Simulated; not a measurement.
Start from CuI in the zinc blende structure (space group F-43m, No. 216; a = 6.023 Å). Axes: x, y, z lie along the cube axes.

Structures relaxed with r2SCAN (PAW; 500 eV plane waves; without spin-orbit coupling).

Base:

Simulated powder pattern, Cu Kα1, λ = 1.54056 Å (kinematic, ideal powder, no thermal factors, no anomalous dispersion; the 10 strongest lines at most, above 2 %, up to 2θ = 90°):

```csv
2θ (°),I/Imax (%),hkl
25.60,100,(111)
29.64,7.8,(200)
42.41,70,(220)
50.20,46,(311)
52.60,2.1,(222)
61.54,11,(400)
67.76,18,(331)
69.77,3.0,(420)
77.59,23,(422)
83.30,14,(511)
```

Modification: biaxial strain +1.25 %, plane normal [111], relaxed out of plane (Cartesian); in-plane vectors clamped, the third vector and the atoms free.

After the change:

Simulated powder pattern, Cu Kα1, λ = 1.54056 Å (kinematic, ideal powder, no thermal factors, no anomalous dispersion; the 10 strongest lines at most, above 2 %, up to 2θ = 90°):

| 2θ (°) | d (Å) | I/Imax (%) | hkl |
|---|---|---|---|
| 25.34 | 3.512 | 100 | (1 -1 1) |
| 25.84 | 3.445 | 34 | (111) |
| 41.87 | 2.156 | 48 | (2 -2 0) |
| 42.51 | 2.125 | 46 | (202) |
| 49.57 | 1.837 | 16 | (1 -3 1) |
| 49.86 | 1.828 | 33 | (3 -1 1) |
| 50.42 | 1.808 | 14 | (311) |
| 61.20 | 1.513 | 15 | (400) |
| 66.85 | 1.398 | 12 | (3 -3 1) |
| 76.91 | 1.239 | 15 | (4 -2 2) |

The indices refer to the base's conventional cell; one index is shown for lines that coincide. The space group is now R3m (No. 160).

Stability against distortions was not tested. All final runs are without spin polarisation.
